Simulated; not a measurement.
**Short convergence ladders for a (001) slab of Na2PdC2 (cut from a parent of space group no. 164; 10 atoms in the cell)**

```yaml
crystal:
  lattice:
    - [4.52564, 0.00000, 0.00000]
    - [-2.26282, 3.91932, 0.00000]
    - [0.00000, 0.00000, 23.32510]
  atoms:
    - { symbol: Na, position: [0.33333, 0.66667, 0.32283] }
    - { symbol: Na, position: [0.66667, 0.33333, 0.45000] }
    - { symbol: Pd, position: [0.00000, 0.00000, 0.38641] }
    - { symbol: C, position: [0.00000, 0.00000, 0.30011] }
    - { symbol: C, position: [0.00000, 0.00000, 0.47272] }
    - { symbol: Na, position: [0.33333, 0.66667, 0.55000] }
    - { symbol: Na, position: [0.66667, 0.33333, 0.67717] }
    - { symbol: Pd, position: [0.00000, 0.00000, 0.61358] }
    - { symbol: C, position: [0.00000, 0.00000, 0.52728] }
    - { symbol: C, position: [0.00000, 0.00000, 0.69989] }
```

Base method: PBEsol, default PAW files made with PBE (plane waves).

Base settings: basis.ecutwfc = 30.9 Ry; kpoints.mp_grid.grid = 6 6 1; hamiltonian.xc = pbesol; hamiltonian.pseudopotentials = {kind: paw} (the program's default PAW files); scf.occupations.method = fermi_dirac; scf.occupations.width = 0.0037 Ry.

The count of work is k-points × plane waves × bands × iterations; it is no time. Core times come from one kind of shared machine, to one figure; runs under 30 s give none.

**The k-point mesh**

Only quantities that move along the ladder and can be compared are tabulated.

| kpoints.mp_grid.grid | free energy less the last step's (meV/atom) | largest difference of a force vector from the last step's (eV/Å) | count of work / last | core time / last (rough) |
|---|---|---|---|---|
| 2 2 1 | -4.31 | 0.332 | 0.042 | – |
| 3 3 1 | -4.51 | 0.355 | 0.043 | – |
| 4 4 1 | 2.48 | 0.022 | 0.077 | – |
| 5 5 1 | 0.85 | 0.040 | 0.088 | – |
| 6 6 1 | 0.00 | 0.013 | 0.13 | – |
| 7 7 1 | -0.27 | 0.009 | 0.15 | – |
| 8 8 1 | 0.02 | 0.007 | 0.19 | – |
| 10 10 1 | 0.04 | 0.000 | 0.27 | – |
| 12 12 1 | -0.01 | 0.001 | 0.37 | – |
| 13 13 1 | -0.01 | 0.000 | 0.40 | – |
| 16 16 1 | 0.00 | 0.000 | 0.58 | 0.6 |
| 18 18 1 | 0.00 | 0.000 | 0.71 | 0.7 |
| 22 22 1 | 0.00 | 0.000 | 1.0 | 1 |

Coarsest kpoints.mp_grid.grid that holds the forces within 0.01 eV/Å of the last step, with all finer ones: 7 7 1, at 0.15 of the last step's count of work; the step before is off by 0.013 eV/Å.

Coarsest kpoints.mp_grid.grid that holds the free energy within 0.5 meV/atom of the last step, with all finer ones: 6 6 1, at 0.13 of the last step's count of work; the step before is off by 0.85 meV/atom.

Two neighbours can agree and both be off: 2 2 1 and 3 3 1 differ by 0.20 meV/atom in the free energy, yet lie about 4.5 meV/atom from the last step.

**The depth of the slab**

On a (001) slab of Na2PdC2 (cut from a parent of space group no. 164; 5 atoms in the cell), and deeper slabs.

Surface energy = (E_slab − N e_bulk)/2A, with e_bulk from the bulk crystal on its finest mesh (351 k-points); errors per atom of slab and bulk, whose meshes differ, grow with N.

The mesh stays at the base's, so the ladder's end is converged at best in this setting alone.

Only quantities that move along the ladder and can be compared are tabulated.

| atoms | unrelaxed surface energy (J/m²) | count of work / last | core time / last (rough) |
|---|---|---|---|
| 5 | 4.214 | 0.041 | – |
| 10 | 4.517 | 0.12 | – |
| 15 | 4.504 | 0.23 | – |
| 20 | 4.500 | 0.40 | 0.4 |
| 25 | 4.498 | 0.73 | 0.7 |
| 30 | 4.498 | 1.0 | 1 |

Smallest size that holds the unrelaxed surface energy within 0.1 J/m² of the last step, with all finer ones: 10, at 0.12 of the last step's count of work; the step before is off by 0.28 J/m².

On the base run: the starting cell comes from a database of computed structures (which also holds hypothetical and non-ambient phases and stackings), without a prior relaxation at this level. The slab is cut from that crystal, and its faces are unrelaxed. The cut goes through the short C–C bonds of the C2 units and leaves bare C atoms on both faces, so the surface energies are those of a bond-breaking termination, not of the crystal's likely natural surface. Its lattice was rescaled by up to half a per cent. Spin polarisation is off. In the base run, forces exceed 1 eV/Å.

Keys are those of the program.
